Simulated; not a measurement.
For TiSi (model structure, started from the NbAs type, I4₁md, No. 109, 4 atoms in the cell), LDA (PAW) gives:

- lattice constant a: 2.669 Å
- c axis length: 16.482 Å
- cohesive energy: 6.26 eV/atom

What does r²SCAN+rVV10 (PAW) give for the same quantities?


- lattice constant a: 2.723 Å (grows by 2.0 %)
- lattice parameter c: 16.568 Å (grows by 0.5 %)
- cohesive energy: 5.17 eV/atom (drops by 1.09 eV/atom)

Changes are worked out from the printed values.

Unless a cell is named, each level is at its own relaxed cell (LDA 14.67, r²SCAN+rVV10 15.35 Å³/atom).

The crystal itself was run without spin with LDA, r²SCAN+rVV10; a magnetic state was not tried in these runs. The cohesive energies are taken against free atoms with spin: Si at 2 μB and Ti set to 4 μB (a quintet), whereas the real Ti atom's ground state is a triplet with 2 μB.

The program's density-functional and Hartree–Fock values are scalar-relativistic unless marked +SOC, with PAW data made under PBE.

A model structure was made by putting elements into a prototype or built by hand; it is no filed structure, need not be a known phase, and can be a saddle point held by its symmetry.
